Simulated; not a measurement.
By PBEsol, the system below comes out a metal.

Number of open channels a spin (the run has no spin polarisation) at the Fermi level over the two-dimensional zone of Pt (Fm-3m, fcc (Cu type), 1 atom a cell, 15.3 Å³ an atom, -5 GPa at this level), current along the normal of (110), in fractions of the in-plane reciprocal vectors; no spin-orbit coupling.

These are PBEsol (plane waves, PAW) values and carry that method's errors.

```
|6866631113333666666666333311136668|
|9866633331136666666666631133336668|
|9936633333656663666366656333336639|
|3965666666665533666335566666666569|
|3363566666666316666613666666665363|
|3333556666663335666533366666655333|
|3336555666633336565633336666555633|
|3336555599333333353333333995555633|
|3336655553333333353333333355556633|
|3336655555333333555333333555556633|
|6663655555333333565333333555556366|
|9966655555333333565333333555556669|
|6663655555333333565333333555556366|
|3336655555333333555333333555556633|
|3336655553333333353333333355556633|
|3336555599333333353333333995555633|
|3336555666633336565633336666555633|
|3333556666663335666533366666655333|
|3363566666666316666613666666665363|
|3965666666665533666335566666666569|
|9936633333656663666366656333336639|
|9866633331136666666666631133336668|
|6866631113333666666666333311136668|
|6663300333333366666663333333003366|
```
Scale: ten equal steps from 0 (start of '0') to 6 (end of '9'), in the order '0123456789'; x runs from -0.500 to 0.471, y from -0.500 (bottom) to 0.458 (top).

Q: The cell's area is 10.99 Å². Estimate the mean number of channels and the conductance per area of one spin.

A: Mean 3.00 channels, almost none of the zone closed (only the four points marked '0' in the bottom row); G/A = 3.874 × 10⁻⁵ S × 3.00 / 10.99 Å² = 1.1 × 10¹⁵ S/m².
